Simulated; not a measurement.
Results of dielectric-dependent PBE hybrid (PAW) for cubic perovskite CsPbCl₃ (cubic high-temperature phase).

Settings: plane-wave cutoff 460 eV, 4×4×4 k mesh, Fermi–Dirac smearing 0.01 eV, exact-exchange fraction 0.254 as found, scalar-relativistic PAW data made under PBE.

The cell has the measured lattice: a = b = c = 5.6050 Å, α = β = γ = 90.00°.

**Question.** Estimate the band gap and Γ–Γ gap that the calculation returns.

**Answer.** 
* **band gap**: 3.27 eV (on the SCF k mesh)
* **Γ–Γ gap**: 7.94 eV

Note: held by symmetry at 0 K, a high-temperature phase can be a saddle point; cell and atoms aren't relaxed at this level (pressure 1.4 GPa).

Spin–orbit coupling is not included; with these elements it can move the gap by several tenths of an eV or more.

Computed values are for the static lattice.

The program is a quantum-chemistry and plane-wave code.
